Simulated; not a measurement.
**Worked sum: surface energy of the W(111) slab, the mean of its two faces**

This concerns the surface energy of the W(111) slab, the mean of its two faces. Reaction: 21 W (bcc) → cell A.

A: a slab of W (bcc, Im-3m) cut along (111), 21 atoms, hexagonal cell of 4.50 Å (17.6 Å²), symmetry P-3m1, 17.8 Å thick under 17 Å of vacuum, in-plane vectors held at the crystal's; planes from bottom to top: W × 21; all atoms within 0.5 Å of the crystal's sites, so no reconstruction; spin state with PBE: run without spin.

Method: PAW, neutral cells at 0 K with nuclei at rest, on structures from PBE. The program runs with its default PAW set. Other levels take these structures. The lattices are those relaxed with PBE, so at other levels the solids can be strained, which adds to the spread. Larger cells are relaxed from a start prepared with the learned potential CHGNet till forces fall under 0.03 eV/Å, which some starts already meet. A dispersion term (D3(BJ), or D4 for r2SCAN) was computed beside these levels and is taken off wherever the name lacks it. The runs are scalar-relativistic, without spin-orbit coupling.

Total energies of the cells in eV, at zero smearing width. They compare only within one column; the weights balance every element.

```csv
cell,atoms,weight,PBE,LDA
A: W(111) slab,21,+1,-218073.51314,-212717.52659
W (bcc),1,−21,-10384.82299,-10129.81309
```

PBE: (-218073.51314) − 21 × (-10384.82299) = 7.7696 eV; dividing by 2 × 17.556 Å² and converting at 16.022 J/m² per eV/Å² gives 3.55 J/m².

LDA: (-212717.52659) − 21 × (-10129.81309) = 8.5482 eV; dividing by 2 × 17.556 Å² and converting at 16.022 J/m² per eV/Å² gives 3.90 J/m².
